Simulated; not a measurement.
**A computed series for Be: response to strain**

The parent structure is Be in the hcp (Mg type) structure (space group P6_3/mmc, No. 194; relaxed with 0.1 eV smearing).

```
Be
1.0
    2.26169     0.00000     0.00000
   -1.13084     1.95868     0.00000
    0.00000     0.00000     3.56916
Be
2
Direct
  0.33333   0.66667   0.75000
  0.66667   0.33333   0.25000
```

Cartesian axes are those of the cell as printed.

Strains are applied to the cell and any free atomic positions relax; under biaxial strain the out-of-plane vector relaxes too.

Method: r2SCAN (plane waves to 500 eV, PAW, no spin-orbit coupling).

Notes on the quantities. energy relative to the base: free energy F; pressure: mean of the normal stresses, compression positive.

| case | energy relative to the base | volume per atom | pressure | space group |
|---|---|---|---|---|
| base | 0 meV/atom | 7.91 Å³ | 0.0 GPa | P6_3/mmc (No. 194) |
| biaxial strain −0.51 %, plane normal [001], relaxed out of plane | – | 7.83 Å³ | 1.2 GPa | P6_3/mmc (No. 194) |
| biaxial strain +2.38 %, plane normal [001], relaxed out of plane | – | 8.28 Å³ | -5.1 GPa | P6_3/mmc (No. 194) |
| isotropic strain −5.21 % | +85 meV/atom | 6.73 Å³ | 26.1 GPa | P6_3/mmc (No. 194) |
| isotropic strain +2.77 % | +20 meV/atom | 8.58 Å³ | -8.9 GPa | P6_3/mmc (No. 194) |
| uniaxial strain ε_yy = −1.75 % | +2.6 meV/atom | 7.77 Å³ | 2.2 GPa | Cmcm (No. 63) |
| uniaxial strain ε_zz = −0.83 % | … | 7.84 Å³ | … | P6_3/mmc (No. 194) |
| tensor shear ε_yz = +0.68 % | +0.8 meV/atom | 7.91 Å³ | 0.0 GPa | C2/m (No. 12) |
| tensor shear ε_xy = −0.46 % | +0.3 meV/atom | 7.91 Å³ | 0.0 GPa | P2_1/m (No. 11) |
| tensor shear ε_xy = −0.44 % | +0.3 meV/atom | 7.91 Å³ | 0.0 GPa | P2_1/m (No. 11) |

Question: Some entries are withheld; estimate them.

Answer: 
- uniaxial strain ε_zz = −0.83 %, energy relative to the base: +0.7 meV/atom
- uniaxial strain ε_zz = −0.83 %, pressure: 1.1 GPa

Whether these cells are dynamically stable was not tested.

The program is a code for electronic structure.
